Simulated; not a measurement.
A structure of alpha cristobalite strained to rock-salt SrO (strained as in a stack) off equilibrium:

```yaml
crystal:
  lattice:
    - [5.19525, 0.00000, 0.00000]
    - [0.00000, 5.19525, 0.00000]
    - [0.00000, 0.00000, 7.02047]
  atoms:
    - { symbol: Si, position: [0.79394, 0.20606, 0.75000] }
    - { symbol: Si, position: [0.20606, 0.79394, 0.25000] }
    - { symbol: Si, position: [0.70606, 0.70606, 0.50000] }
    - { symbol: Si, position: [0.29394, 0.29394, 0.00000] }
    - { symbol: O, position: [0.59362, 0.25885, 0.92429] }
    - { symbol: O, position: [0.74115, 0.40638, 0.57571] }
    - { symbol: O, position: [0.40638, 0.74115, 0.42429] }
    - { symbol: O, position: [0.75885, 0.90638, 0.67429] }
    - { symbol: O, position: [0.24115, 0.09362, 0.17429] }
    - { symbol: O, position: [0.09362, 0.24115, 0.82571] }
    - { symbol: O, position: [0.25885, 0.59362, 0.07571] }
    - { symbol: O, position: [0.90638, 0.75885, 0.32571] }
```

Level of theory: PBE (plane waves to 420 eV, PAW). Scalar-relativistic, without spin–orbit coupling. Its k-point mesh 5×5×4, Fermi–Dirac width 0.01 eV.

Task: What forces act on the atoms (eV/Å, in the order given), and what is the pressure?

Result: 
| atom | Fx | Fy | Fz |
|---|---|---|---|
| Si1 | 0.336 | -0.336 | 0.000 |
| Si2 | -0.336 | 0.336 | 0.000 |
| Si3 | -0.336 | -0.336 | 0.000 |
| Si4 | 0.336 | 0.336 | 0.000 |
| O5 | -0.616 | 0.057 | 0.178 |
| O6 | -0.057 | 0.616 | -0.178 |
| O7 | 0.616 | -0.057 | 0.178 |
| O8 | 0.057 | 0.616 | 0.178 |
| O9 | -0.057 | -0.616 | 0.178 |
| O10 | -0.616 | -0.057 | -0.178 |
| O11 | 0.057 | -0.616 | -0.178 |
| O12 | 0.616 | 0.057 | -0.178 |

Pressure: -4.73 GPa.
